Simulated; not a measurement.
Start from LaNiO₃ (space group R-3c, No. 167; non-magnetic).

```
LaNiO3
1.0
    2.70469     1.56155     4.31438
   -2.70469     1.56155     4.31438
    0.00000    -3.12311     4.31438
La Ni O
2 2 6
Direct
  0.25000   0.25000   0.25000
  0.75000   0.75000   0.75000
  0.00000   0.00000   0.00000
  0.50000   0.50000   0.50000
  0.79867   0.25000   0.70133
  0.20133   0.75000   0.29867
  0.70133   0.79867   0.25000
  0.29867   0.20133   0.75000
  0.25000   0.70133   0.79867
  0.75000   0.29867   0.20133
```

Method: PBEsol, no SOC.

For the base:

```
Property            Value
---------------  --------
Volume per atom  10.93 Å³
```

Modification: full substitution La → Li; the structure is relaxed again.

Tabulated Pauling electronegativity and covalent radius: La 1.10, 2.07 Å; Li 0.98, 1.28 Å.

Question: What happens to the volume per atom?

Answer: The volume per atom decreases by 2.51 Å³, from 10.93 Å³ to 8.42 Å³.

Stability against distortions was not tested. Starting moments died away, wholly or in part, for the base; another magnetic solution may exist. No Hubbard U is applied and the magnetic state is the run's own (LiNiO3 weakly magnetic; LaNiO3 non-magnetic); small cells can't hold the antiferromagnetic order that many such compounds have, so gaps and moments can be off. Spin-polarised in the final run: LiNiO3; the other runs are not.
